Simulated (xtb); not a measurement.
xtb 6.7.1, GFN1-xTB: W(Cl)(NMe2)5 (C[N](C)[W]([Cl])([N](C)C)([N](C)C)([N](C)C)[N](C)C), 47 atoms. The geometry is a generated start, not checked to be a minimum at this level.

| Quantity | Value |
|---|---|
| method | GFN1-xTB |
| --acc | 1 (default) |
| --etemp (K) | 300 (default) |
| detailed input (--input) | none: ANC optimiser, Lindh (1995) Hessian, microcycle=20, maxdispl=1.0, hlow=0.01 (default) |
| basis functions | 140 |
| valence electrons | 108 |

Charge 0 and multiplicity 1 are set for this test and not shown to be the ground state.

The structure is relaxed from this start with --opt LEVEL for the levels crude, sloppy, loose, lax, normal, tight, vtight, extreme, once each. Up to the end of the extreme run atoms move by at most 0.33 Å along an axis.

Choose the cheapest level whose final energy lies within 1 meV of that of extreme.

normal: 23 cycles against 42, ending 0.19 meV above.

```csv
level,cycles,energy above the extreme run (meV),gradient norm (eV/Å)
crude,4,28,0.23
sloppy,9,12,0.14
loose,13,5.4,0.073
lax,19,1.4,0.086
normal,23,0.19,0.029
tight,26,0.075,0.021
vtight,34,0.017,0.0092
extreme,42,—,0.0017
```
